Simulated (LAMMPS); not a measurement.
Symmetric tilt boundaries about [001] in Ni (fcc) at 0 K, each the lowest of many starting structures.

Method: classical force field (static), pair style eam, the elements' _u3.eam files (universal-3 set of Foiles, Baskes and Daw), run in LAMMPS.

```json
[
 {"rotation (°)": "71.1", "energy": "1.09 J/m²", "Σ": "37", "excess volume": "0.26 Å", "plane": "(750)"},
 {"rotation (°)": "77.3", "energy": "0.852 J/m²", "Σ": "41", "excess volume": "0.23 Å", "plane": "(540)"},
 {"rotation (°)": "78.6", "energy": "0.838 J/m²", "Σ": "101", "excess volume": "0.18 Å", "plane": "(11 9 0)"},
 {"rotation (°)": "79.6", "energy": "0.750 J/m²", "Σ": "61", "excess volume": "0.20 Å", "plane": "(650)"},
 {"rotation (°)": "82.4", "energy": "0.615 J/m²", "Σ": "113", "excess volume": "0.16 Å", "plane": "(870)"},
 {"rotation (°)": "83.3", "energy": "0.562 J/m²", "Σ": "145", "excess volume": "0.14 Å", "plane": "(980)"},
 {"rotation (°)": "84.5", "energy": "0.482 J/m²", "Σ": "221", "excess volume": "0.12 Å", "plane": "(11 10 0)"}
]
```

Caution (rows 77.3; 79.6; 82.4): the lowest energy was reached by under three starts, so a lower structure may have been missed. The same holds for rows 71.1 and 78.6, whose cells were only one lattice constant thick along the tilt axis (the others: three), which rules out reconstructions with a longer period. Small differences between rows of unlike thickness, and the lower excess volume at 78.6°, may come from this.
